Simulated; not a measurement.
We consider MgSnN₂ (Pna2₁, No. 33, 16 atoms in the cell; start mp-1029791), described by PBE (PAW).

Numerical settings: plane-wave cutoff 500 eV, 8×6×8 k mesh (along the axes of the cell as run), Fermi–Dirac smearing 0.05 eV, scalar-relativistic PAW data made under PBE.

Cell (relaxed at this level):

```
CELL_PARAMETERS angstrom
      5.96397     0.00000     0.00000
      0.00000     6.94024     0.00000
      0.00000     0.00000     5.53500
ATOMIC_POSITIONS crystal
  Mg 0.58336 0.87541 0.99327
  Mg 0.41664 0.12459 0.49327
  Mg 0.91664 0.37541 0.49327
  Mg 0.08336 0.62459 0.99327
  Sn 0.58307 0.37436 0.99594
  Sn 0.41693 0.62564 0.49594
  Sn 0.91693 0.87436 0.49594
  Sn 0.08307 0.12564 0.99594
  N  0.57895 0.37740 0.37502
  N  0.42105 0.62260 0.87502
  N  0.92105 0.87740 0.87502
  N  0.07895 0.12260 0.37502
  N  0.58505 0.87294 0.37677
  N  0.41495 0.12706 0.87677
  N  0.91495 0.37294 0.87677
  N  0.08505 0.62706 0.37677
```

Task: Give the computed band gap.

Result: 
- band gap: 1.07 eV (on the SCF k mesh)

Note: the relaxation could not lower the start's symmetry, so the cell can be a saddle point above a distorted one.

Spin–orbit coupling is not included.

Static lattice: no zero-point or thermal effects.

The result took roughly 16 core-minutes.

A start named mp-… is a Materials Project structure, which need not be a measured phase.
